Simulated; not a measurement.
Start of a relaxation of (Ru,Rh) alloy cell RhRu (hexagonal close-packed start), prepared with a machine-learned potential:

```yaml
crystal:
  lattice:
    - [1.36727, -7.10393, -4.35294]
    - [-1.36837, 7.10473, -4.35459]
    - [6.83551, 2.36691, 4.35441]
  atoms:
    - { symbol: Rh, position: [0.54658, 0.37641, 0.17000] }
    - { symbol: Rh, position: [0.28986, 0.49915, 0.03853] }
    - { symbol: Rh, position: [0.79049, 0.00022, 0.04119] }
    - { symbol: Ru, position: [0.29561, 0.00345, 0.54228] }
    - { symbol: Rh, position: [0.54396, 0.62576, 0.41977] }
    - { symbol: Ru, position: [0.04587, 0.12545, 0.41932] }
    - { symbol: Rh, position: [0.29333, 0.75254, 0.29135] }
    - { symbol: Rh, position: [0.78883, 0.24722, 0.29030] }
    - { symbol: Rh, position: [0.04222, 0.87382, 0.16915] }
    - { symbol: Ru, position: [0.53494, 0.11650, 0.91182] }
    - { symbol: Rh, position: [0.29296, 0.25278, 0.79180] }
    - { symbol: Ru, position: [0.54576, 0.88065, 0.66683] }
    - { symbol: Rh, position: [0.03987, 0.37355, 0.66765] }
    - { symbol: Ru, position: [0.79074, 0.49822, 0.54608] }
    - { symbol: Ru, position: [0.04321, 0.62791, 0.91079] }
    - { symbol: Ru, position: [0.78556, 0.74488, 0.78939] }
    - { symbol: Ru, position: [0.46239, 0.12784, 0.33881] }
    - { symbol: Rh, position: [0.20896, 0.24947, 0.20912] }
    - { symbol: Rh, position: [0.70803, 0.75211, 0.20892] }
    - { symbol: Ru, position: [0.21247, 0.75238, 0.70833] }
    - { symbol: Ru, position: [0.45689, 0.37173, 0.58210] }
    - { symbol: Rh, position: [0.96025, 0.87493, 0.58411] }
    - { symbol: Rh, position: [0.20894, 0.50052, 0.46013] }
    - { symbol: Ru, position: [0.70997, 0.00170, 0.45889] }
    - { symbol: Ru, position: [0.96121, 0.62671, 0.34024] }
    - { symbol: Ru, position: [0.45310, 0.87152, 0.07909] }
    - { symbol: Rh, position: [0.20723, 0.99989, 0.95937] }
    - { symbol: Ru, position: [0.46138, 0.63138, 0.83059] }
    - { symbol: Ru, position: [0.94894, 0.11822, 0.82916] }
    - { symbol: Ru, position: [0.70475, 0.24748, 0.70783] }
    - { symbol: Rh, position: [0.95611, 0.37615, 0.07964] }
    - { symbol: Rh, position: [0.70958, 0.49945, 0.95742] }
```

Calculation: PBE (plane waves to 420 eV, PAW). No spin–orbit coupling; the runs are not spin-polarised. Its k-point mesh 5×5×5, Fermi–Dirac width 0.05 eV.

Held fixed: nothing of the cell; free forces relaxed under 0.03 eV/Å.

Problem. What does it relax into, and how much energy is released?

Solution. The energy falls by 0.151 eV, and the end has space group P1.

```yaml
crystal:
  lattice:
    - [1.36294, -7.08140, -4.32403]
    - [-1.36075, 7.07978, -4.32068]
    - [6.81436, 2.36220, 4.32107]
  atoms:
    - { symbol: Rh, position: [0.54451, 0.37475, 0.16872] }
    - { symbol: Rh, position: [0.29156, 0.50014, 0.03962] }
    - { symbol: Rh, position: [0.78977, 0.99850, 0.03992] }
    - { symbol: Ru, position: [0.29400, 0.00270, 0.54377] }
    - { symbol: Rh, position: [0.54255, 0.62617, 0.41876] }
    - { symbol: Ru, position: [0.04235, 0.12585, 0.41832] }
    - { symbol: Rh, position: [0.29414, 0.75388, 0.29305] }
    - { symbol: Rh, position: [0.78857, 0.24704, 0.29160] }
    - { symbol: Rh, position: [0.04329, 0.87438, 0.16770] }
    - { symbol: Ru, position: [0.53778, 0.12092, 0.91301] }
    - { symbol: Rh, position: [0.29318, 0.24978, 0.79001] }
    - { symbol: Ru, position: [0.54348, 0.87720, 0.66703] }
    - { symbol: Rh, position: [0.03931, 0.37421, 0.66739] }
    - { symbol: Ru, position: [0.79114, 0.49971, 0.54464] }
    - { symbol: Ru, position: [0.04088, 0.62527, 0.91240] }
    - { symbol: Ru, position: [0.79068, 0.74708, 0.79041] }
    - { symbol: Ru, position: [0.46055, 0.12617, 0.33664] }
    - { symbol: Rh, position: [0.20750, 0.24910, 0.20954] }
    - { symbol: Rh, position: [0.70857, 0.75269, 0.20753] }
    - { symbol: Ru, position: [0.21094, 0.75033, 0.70748] }
    - { symbol: Ru, position: [0.45844, 0.37467, 0.58306] }
    - { symbol: Rh, position: [0.95833, 0.87458, 0.58312] }
    - { symbol: Rh, position: [0.20834, 0.50198, 0.46082] }
    - { symbol: Ru, position: [0.70768, 0.00172, 0.45933] }
    - { symbol: Ru, position: [0.96090, 0.62671, 0.33766] }
    - { symbol: Ru, position: [0.45650, 0.87435, 0.08160] }
    - { symbol: Rh, position: [0.20870, 0.99825, 0.95862] }
    - { symbol: Ru, position: [0.46105, 0.62823, 0.83239] }
    - { symbol: Ru, position: [0.95391, 0.12065, 0.83119] }
    - { symbol: Ru, position: [0.70619, 0.24724, 0.70698] }
    - { symbol: Rh, position: [0.95622, 0.37574, 0.08129] }
    - { symbol: Rh, position: [0.70900, 0.50001, 0.95640] }
```
